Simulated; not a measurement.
Consider ZnS in the wurtzite structure (space group P6_3mc, No. 186; a = 3.806 Å, c = 6.245 Å). Axes: x lies along a and z along c of the hexagonal cell.

Computed with plane-wave PAW DFT at the r2SCAN level (unnamed code 500 eV), no SOC.

One change was made to it. Results:

| quantity | base | after |
|---|---|---|
| band gap | 2.78 eV | 2.63 eV |
| pressure | 0.00 GPa | -2.26 GPa |
| width of the top valence band | 2.19 eV | 2.07 eV |
| hole mass (principal values) | – | 0.17, 1.4, 1.4 mₑ |

Question: Which of these changes matches the shifts?
A) isotropic strain −1.24 %
B) biaxial strain +2.28 %, plane normal [001]
C) isotropic strain −2.71 %
D) isotropic strain −2.62 %

Answer: B, biaxial strain +2.28 %, plane normal [001]. For comparison, the band gap in the other runs: isotropic strain −2.71 % gives 3.18 eV; isotropic strain −1.24 % gives 2.96 eV; isotropic strain −2.62 % gives 3.16 eV.

Effective masses come from finite differences of ±0.01 Å⁻¹. Each relaxation kept the symmetry of its starting cell; stability was not tested.
